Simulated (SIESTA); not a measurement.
Input and output of a self-consistent single point for K2Te (Fm-3m, 3 atoms in the cell) (SIESTA)

Method of the run: LDA PW92, numerical atomic orbitals DZP, PseudoDojo LDA standard norm-conserving potentials (rewritten from UPF to PSML) run with SIESTA 5.4.2.

This input was run:

```
# files in the folder: K.psml Te.psml (PseudoDojo LDA standard)
SystemName  K2Te
SystemLabel siesta

NumberOfAtoms                3
NumberOfSpecies              2
%block ChemicalSpeciesLabel
  1 19 K
  2 52 Te
%endblock ChemicalSpeciesLabel
LatticeConstant              1.0 Ang
%block LatticeVectors
     0.000000000    4.070734000    4.070734000
     4.070734000    0.000000000    4.070734000
     4.070734000    4.070734000    0.000000000
%endblock LatticeVectors
AtomicCoordinatesFormat      Ang
%block AtomicCoordinatesAndAtomicSpecies
     6.106101000    6.106101000    6.106101000  1
     2.035367000    2.035367000    2.035367000  1
     0.000000000    0.000000000    0.000000000  2
%endblock AtomicCoordinatesAndAtomicSpecies

XC.functional                LDA
XC.authors                   PW92
PAO.BasisSize                DZP
PAO.EnergyShift              0.01 Ry
MeshCutoff                   300 Ry
%block kgrid.MonkhorstPack
    5   0   0  0.0
    0   5   0  0.0
    0   0   5  0.0
%endblock kgrid.MonkhorstPack
OccupationFunction           FD
ElectronicTemperature        10 K

MaxSCFIterations             150
SCF.Mixer.Method             Broyden
SCF.Mixer.Weight             0.2
SCF.Mixer.History            8
SCF.DM.Tolerance             1.0E-05
Diag.ParallelOverK           true
WriteForces                  true
```

Log, with long lists cut:

```
reinit: Reading from file input.fdf

reinit: System Name: K2Te
reinit: System Label: siesta

coor:   Atomic-coordinates input format  =     Cartesian coordinates
coor:                                          (in Angstroms)

siesta: Atomic coordinates (Bohr) and species
siesta:     11.53886  11.53886  11.53886  1        1
siesta:      3.84629   3.84629   3.84629  1        2
siesta:      0.00000   0.00000   0.00000  2        3

siesta: System type = bulk

initatomlists: Number of atoms, orbitals, and projectors:      3    36    69

siesta: ******************** Simulation parameters ****************************
redata: Spin configuration                          = none
redata: Time-Reversal Symmetry                      = T
redata: Number of Atomic Species                    =        2
redata: Mesh Cutoff                                 =   300.0000 Ry
redata: Net charge of the system                    =     0.0000 |e|
redata: Min. number of SCF Iter                     =        0
redata: Max. number of SCF Iter                     =      150
redata: SCF convergence failure will abort job
redata: SCF mix quantity                            = Hamiltonian
redata: Mix DM or H after convergence               =   F
redata: Recompute H after scf cycle                 =   F
redata: Mix DM in first SCF step                    =   T
redata: No kicks to SCF
redata: DM Mixing Weight for Kicks                  =     0.5000
redata: Require Harris convergence for SCF          =   F
redata: Harris energy tolerance for SCF             =     0.000100 eV
redata: Require DM convergence for SCF              =   T
redata: DM tolerance for SCF                        =     0.000010
redata: Require EDM convergence for SCF             =   F
redata: EDM tolerance for SCF                       =     0.001000 eV
redata: Require H convergence for SCF               =   T
redata: Hamiltonian tolerance for SCF               =     0.001000 eV
redata: Require (free) Energy convergence for SCF   =   F
redata: (free) Energy tolerance for SCF             =     0.000100 eV
redata: Using DFT-D3 dispersion                     =   F
redata: Using Saved Data (generic)                  =   F
redata: Method of Calculation                       = Diagonalization
redata: Electronic Temperature                      =    10.0000 K
redata: Number of TDED substeps                     =        3
redata: Dynamics option                             = Single-point calculation
redata: Save all siesta data in one NC              =   F
redata: ***********************************************************************

%block SCF.Mixers
  Broyden
%endblock SCF.Mixers

%block SCF.Mixer.Broyden
  # Mixing method
  method broyden

  # Mixing options
  weight 0.2000
  weight.linear 0.2000
  weight.prime 0.2000
  history 8
%endblock SCF.Mixer.Broyden

DM_history_depth set to one: no extrapolation allowed by default for geometry relaxation
Size of DM history Fstack: 1
Total number of electrons:    34.000000
Total ionic charge:    34.000000

* ProcessorY, Blocksize:    1  37

* Orbital distribution balance (max,min):    36    36

 Kpoints in:           75 . Kpoints trimmed:           63

siesta: k-grid: Number of k-points = 63
siesta: k-points from Monkhorst-Pack grid
siesta: k-cutoff (effective) =    14.392 Ang
siesta: k-point supercell and displacements
siesta: k-grid:     5     0     0      0.000
siesta: k-grid:     0     5     0      0.000
siesta: k-grid:     0     0     5      0.000

diag: Algorithm                                     = D&C
diag: Parallel over k                               =   F
diag: Use parallel 2D distribution                  =   F
diag: Parallel block-size                           = 37
diag: Parallel distribution                         =     1 x     1
diag: Used triangular part                          = Lower
diag: Absolute tolerance                            =  0.100E-15
diag: Orthogonalization factor                      =  0.100E-05
diag: Memory factor                                 =  1.0000

superc: Internal auxiliary supercell:     5 x     5 x     5  =     125
superc: Number of atoms, orbitals, and projectors:    375   4500   8625

                        Single-point calculation

superc: Internal auxiliary supercell:     5 x     5 x     5  =     125
superc: Number of atoms, orbitals, and projectors:    375   4500   8625

outcell: Unit cell vectors (Ang):
        0.000000    4.070734    4.070734
        4.070734    0.000000    4.070734
        4.070734    4.070734    0.000000

outcell: Cell vector modules (Ang)   :    5.756887    5.756887    5.756887
outcell: Cell angles (23,13,12) (deg):     60.0000     60.0000     60.0000
outcell: Cell volume (Ang**3)        :    134.9113
new_DM -- step:     1
Initializing Density Matrix...

Attempting to read DM from file... Failed...
DM filled with atomic data:

InitMesh: MESH = 50 x 50 x 50 = 125000
InitMesh: Mesh cutoff (required, used) =   300.000   312.722 Ry

stepf: Fermi-Dirac step function

        iscf     Eharris(eV)        E_KS(eV)     FreeEng(eV)     dDmax    Ef(eV) dHmax(eV)
   scf:    1    -4475.075865    -4473.360402    -4473.360402  0.569587 -4.234501  2.724739
   scf:    2    -4473.846353    -4473.619149    -4473.619149  0.037201 -4.072420  1.870314
   scf:    3    -4473.869303    -4473.772745    -4473.772745  0.052862 -4.025999  0.737753
   scf:    4    -4473.794935    -4473.785730    -4473.785730  0.031559 -4.570251  0.113759
   scf:    5    -4473.786610    -4473.786256    -4473.786256  0.002312 -4.540219  0.034661
   scf:    6    -4473.786387    -4473.786327    -4473.786327  0.000763 -4.551781  0.013070
   scf:    7    -4473.786344    -4473.786338    -4473.786338  0.000491 -4.551278  0.001224
   scf:    8    -4473.786338    -4473.786338    -4473.786338  0.000049 -4.550862  0.000293
   scf:    9    -4473.786338    -4473.786338    -4473.786338  0.000013 -4.550809  0.000297
   scf:   10    -4473.786338    -4473.786338    -4473.786338  0.000007 -4.550842  0.000126

SCF Convergence by DM+H criterion
max |DM_out - DM_in|         :     0.0000069617
max |H_out - H_in|      (eV) :     0.0001258358
SCF cycle converged after 10 iterations

Using DM_out to compute the final energy and forces

siesta: E_KS(eV) =            -4473.7863

siesta: E_KS - E_eggbox =     -4473.7863

siesta: Atomic forces (eV/Ang):
     1   -0.000000   -0.000000   -0.000000
     2    0.000000    0.000000    0.000000
     3   -0.000000   -0.000000   -0.000000
   Tot   -0.000000   -0.000000   -0.000000
   Max    0.000000
   Res    0.000000    sqrt( Sum f_i^2 / 3N )
   Max    0.000000    constrained

Stress tensor Voigt[x,y,z,yz,xz,xy] (kbar):       10.57       10.57       10.57       -0.00       -0.00       -0.00
(Free)E + p*V (eV/cell)    -4474.6767
Target enthalpy (eV/cell)    -4473.7863

siesta: Program's energy decomposition (eV):
siesta: Ebs     =      -818.344555
siesta: Eions   =      6273.640345
siesta: Ena     =      1214.149229
siesta: Ekin    =      2098.799939
siesta: Enl     =      -549.919211
siesta: Eso     =         0.000000
siesta: Edftu   =         0.000000
siesta: DEna    =        32.518074
siesta: DUscf   =         0.786169
siesta: DUext   =         0.000000
siesta: Ex      =      -909.427290
siesta: Ec      =       -87.052903
siesta: Exc     =      -996.480193
siesta: Eharris =     -4473.786338
siesta: Etot    =     -4473.786338
siesta: FreeEng =     -4473.786338

siesta: Stress tensor (static) (eV/Ang**3):
siesta:     0.006600   -0.000000   -0.000000
siesta:    -0.000000    0.006600   -0.000000
siesta:    -0.000000   -0.000000    0.006600

siesta: Cell volume =        134.911251 Ang**3

siesta: Pressure (static):
siesta:                Solid            Molecule  Units
siesta:          -0.00007188         -0.00007188  Ry/Bohr**3
siesta:          -0.00659990         -0.00659990  eV/Ang**3
siesta:         -10.57420564        -10.57420564  kBar
```

The run converged in 10 iterations.

The starting cell comes from a database of computed structures (which also holds hypothetical and non-ambient phases and stackings), without a prior relaxation at this level. Its lattice was rescaled by up to half a per cent. Values carry the incompleteness of an atom-centred basis.
